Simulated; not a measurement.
A structure of beta Si3N4 strained to zinc-blende GaSb (strained as in a stack) off equilibrium:

```
CELL_PARAMETERS angstrom
      7.60887     0.00000     0.00000
     -3.80443     6.58947     0.00000
      0.00000     0.00000     2.93708
ATOMIC_POSITIONS crystal
  Si 0.40610 0.17500 0.75000
  Si 0.23110 0.40610 0.25000
  Si 0.82500 0.23110 0.75000
  Si 0.59390 0.82500 0.25000
  Si 0.17500 0.76890 0.25000
  Si 0.76890 0.59390 0.75000
  N  0.66667 0.33333 0.75000
  N  0.33333 0.66667 0.25000
  N  0.29917 0.32999 0.75000
  N  0.96918 0.29917 0.25000
  N  0.67001 0.96918 0.75000
  N  0.70083 0.67001 0.25000
  N  0.32999 0.03082 0.25000
  N  0.03082 0.70083 0.75000
```

Level of theory: PBE (plane waves to 420 eV, PAW). No spin–orbit coupling. Its k-point mesh 4×4×9, Fermi–Dirac width 0.01 eV.

**Question.** What forces act on the atoms (eV/Å, in the order given), and what is the pressure?

**Answer.** 
```
atom      Fx      Fy     Fz
----  ------  ------  -----
Si1   -0.041  -0.200  0.000
Si2    0.152  -0.135  0.000
Si3    0.193   0.064  0.000
Si4    0.041   0.200  0.000
Si5   -0.193  -0.064  0.000
Si6   -0.152   0.135  0.000
N7     0.000   0.000  0.000
N8     0.000   0.000  0.000
N9    -0.125   0.085  0.000
N10   -0.136  -0.066  0.000
N11   -0.011  -0.150  0.000
N12    0.125  -0.085  0.000
N13    0.011   0.150  0.000
N14    0.136   0.066  0.000
```

Pressure: 2.53 GPa.
